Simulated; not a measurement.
Consider this model of amorphous Sn12Sb12Se36.

```yaml
crystal:
  lattice:
    - [11.73861, 0.31586, -0.28338]
    - [0.31586, 11.94377, -0.01368]
    - [-0.28338, -0.01368, 12.01245]
  atoms:
    - { symbol: Sn, position: [0.95319, 0.78428, 0.69969] }
    - { symbol: Sn, position: [0.25375, 0.73380, 0.72718] }
    - { symbol: Sn, position: [0.62826, 0.46786, 0.82263] }
    - { symbol: Sn, position: [0.91881, 0.59141, 0.24938] }
    - { symbol: Sn, position: [0.79668, 0.97186, 0.51884] }
    - { symbol: Sn, position: [0.31142, 0.85170, 0.08079] }
    - { symbol: Sn, position: [0.13936, 0.87920, 0.40049] }
    - { symbol: Sn, position: [0.52269, 0.36169, 0.17006] }
    - { symbol: Sn, position: [0.32657, 0.40241, 0.89688] }
    - { symbol: Sn, position: [0.29425, 0.11367, 0.71816] }
    - { symbol: Sn, position: [0.83276, 0.16635, 0.02621] }
    - { symbol: Sn, position: [0.46624, 0.92470, 0.35288] }
    - { symbol: Sb, position: [0.94753, 0.86256, 0.07903] }
    - { symbol: Sb, position: [0.55991, 0.19906, 0.62395] }
    - { symbol: Sb, position: [0.41526, 0.58845, 0.45584] }
    - { symbol: Sb, position: [0.52956, 0.95030, 0.88826] }
    - { symbol: Sb, position: [0.04335, 0.17901, 0.52423] }
    - { symbol: Sb, position: [0.79374, 0.60135, 0.53875] }
    - { symbol: Sb, position: [0.03271, 0.05208, 0.85912] }
    - { symbol: Sb, position: [0.61667, 0.68059, 0.20520] }
    - { symbol: Sb, position: [0.16518, 0.43451, 0.60486] }
    - { symbol: Sb, position: [0.22977, 0.47810, 0.18924] }
    - { symbol: Sb, position: [0.00085, 0.48767, 0.94861] }
    - { symbol: Sb, position: [0.76393, 0.30078, 0.43140] }
    - { symbol: Se, position: [0.96722, 0.38948, 0.44218] }
    - { symbol: Se, position: [0.71272, 0.44474, 0.25860] }
    - { symbol: Se, position: [0.73149, 0.72250, 0.70622] }
    - { symbol: Se, position: [0.86294, 0.17636, 0.63872] }
    - { symbol: Se, position: [0.33297, 0.05865, 0.93520] }
    - { symbol: Se, position: [0.18981, 0.57367, 0.43286] }
    - { symbol: Se, position: [0.74514, 0.12245, 0.21224] }
    - { symbol: Se, position: [0.99837, 0.55431, 0.71104] }
    - { symbol: Se, position: [0.56363, 0.15465, 0.11750] }
    - { symbol: Se, position: [0.13751, 0.97771, 0.64103] }
    - { symbol: Se, position: [0.96007, 0.75648, 0.46918] }
    - { symbol: Se, position: [0.39647, 0.66855, 0.24480] }
    - { symbol: Se, position: [0.34626, 0.23607, 0.54275] }
    - { symbol: Se, position: [0.26006, 0.01299, 0.27057] }
    - { symbol: Se, position: [0.51494, 0.27069, 0.83718] }
    - { symbol: Se, position: [0.14769, 0.28745, 0.80625] }
    - { symbol: Se, position: [0.04690, 0.10465, 0.07787] }
    - { symbol: Se, position: [0.55841, 0.89414, 0.13962] }
    - { symbol: Se, position: [0.33891, 0.80441, 0.52507] }
    - { symbol: Se, position: [0.30492, 0.28976, 0.08562] }
    - { symbol: Se, position: [0.95867, 0.04815, 0.36651] }
    - { symbol: Se, position: [0.49518, 0.98663, 0.66603] }
    - { symbol: Se, position: [0.81765, 0.34064, 0.89901] }
    - { symbol: Se, position: [0.64856, 0.74607, 0.41602] }
    - { symbol: Se, position: [0.44178, 0.75459, 0.87067] }
    - { symbol: Se, position: [0.39983, 0.37132, 0.34808] }
    - { symbol: Se, position: [0.01962, 0.39886, 0.16462] }
    - { symbol: Se, position: [0.50943, 0.51789, 0.01461] }
    - { symbol: Se, position: [0.85810, 0.65855, 0.01980] }
    - { symbol: Se, position: [0.81158, 0.99859, 0.88168] }
    - { symbol: Se, position: [0.64517, 0.42808, 0.57003] }
    - { symbol: Se, position: [0.20732, 0.58718, 0.97537] }
    - { symbol: Se, position: [0.09513, 0.84121, 0.92275] }
    - { symbol: Se, position: [0.35991, 0.52155, 0.70038] }
    - { symbol: Se, position: [0.10613, 0.74549, 0.21379] }
    - { symbol: Se, position: [0.60546, 0.09906, 0.41291] }
```

Level of theory: PBE-D3(BJ), scalar-relativistic without spin-orbit coupling, PAW (unnamed code default set, large-core Se) (plane waves to 420 eV). Neutral PBE cell, which sets geometry, pressure and energy: sampling: a 2×2×2 Γ-centred mesh; Fermi-Dirac width 0.05 eV; no spin polarisation.

The cell was made by melting and quenching with the CHGNet potential and then relaxed with DFT. The hot cell started wider than the set density and was brought back towards it in steps. It is the lowest in DFT energy of 3 quenches. It is a model cell: composition and starting density were chosen by hand, and all elements were melted together. The geometry includes D3(BJ) dispersion. Its density started from a set value of 5.29 and ended at 5.66 g/cm³. The simulated quench (nominally 79 K/ps over its main leg) is rapid and tends to freeze in more defects than a deposited or slowly cooled glass has. A cell of this size samples the disorder only roughly. Volume and shape were free in the relaxation.

Q: Give the pressure, the energy against reference phases and the spacing of the highest filled and lowest empty levels.

A: 
```yaml
Pressure on a 2×2×2 Γ-centred mesh: 0.3 kbar
Largest force and stress component on that mesh (the relaxation ran on one k-point at (1/4, 1/4, 1/4)): 0.14 eV/Å and 0.1 GPa
Energy relative to SnSe2 (P-3m1) + trigonal Se + rhombohedral Sb (no antimony selenide is among these references; Sb and Se react to stable Sb2Se3, so the height above the truly stable phases is larger): 0.013 eV/atom
Gap on a 2×2×2 Γ-centred mesh (PBE): within the smearing (under twice its width)
```

Q: At PBE and the zone centre, how localised are the states just below and above the Fermi level (participation number: the atoms over which a state spreads)?

A: The highest filled state is spread over 23.9 atoms' worth, largest on Sn12, with weights by element (charge in smoothed Voronoi cells) Se 0.67, Sn 0.21, Sb 0.13. The lowest empty state is spread over 22.7 atoms' worth, largest on Sn7, with weights by element (charge in smoothed Voronoi cells) Se 0.70, Sn 0.18, Sb 0.12.

The levels at the Fermi energy are partly filled. A closed spacing in one fast-quenched cell at PBE doesn't show the material to be a metal.

Bonds are counted up to Sn-Sn 3.34 Å, Sn-Sb 3.34 Å, Sn-Se 3.20 Å, Sb-Sb 3.34 Å, Sb-Se 3.20 Å, Se-Se 2.76 Å.
